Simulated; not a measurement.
Input:

```yaml
crystal:
  lattice:
    - [-2.78241, 2.78241, 5.63158]
    - [2.78241, -2.78241, 5.63158]
    - [2.88961, 2.88961, -5.63158]
  atoms:
    - { symbol: Cu, position: [0.74794, 0.24794, 0.50000] }
    - { symbol: Cu, position: [0.99794, 0.99794, 0.00000] }
    - { symbol: Ga, position: [0.24882, 0.74882, 0.50000] }
    - { symbol: Ga, position: [0.49882, 0.49882, 0.00000] }
    - { symbol: Se, position: [0.12044, 0.12746, 0.49466] }
    - { symbol: Se, position: [0.63281, 0.62578, 0.50534] }
    - { symbol: Se, position: [0.37578, 0.88281, 0.00534] }
    - { symbol: Se, position: [0.87746, 0.37044, 0.99466] }
```

No spin polarisation.

Computed with an electronic-structure code, PBE, PAW, cutoff 420 eV, no spin-orbit coupling, earlier PAW set. Γ-centred 8×8×8 mesh, Fermi–Dirac width 0.05 eV.

Predict the pressure and space group.

The pressure (mean of the normal stresses, compression positive) is 0.0 GPa and the space group is Fdd2 (No. 43).

The cells carry an imposed strain or load. Whether these cells are dynamically stable was not tested. The final runs are not spin-polarised. The cell was made from GaCuSe₂ in the chalcopyrite structure (space group I-42d, No. 122) by this change: tensor shear ε_xy = +1.89 %.
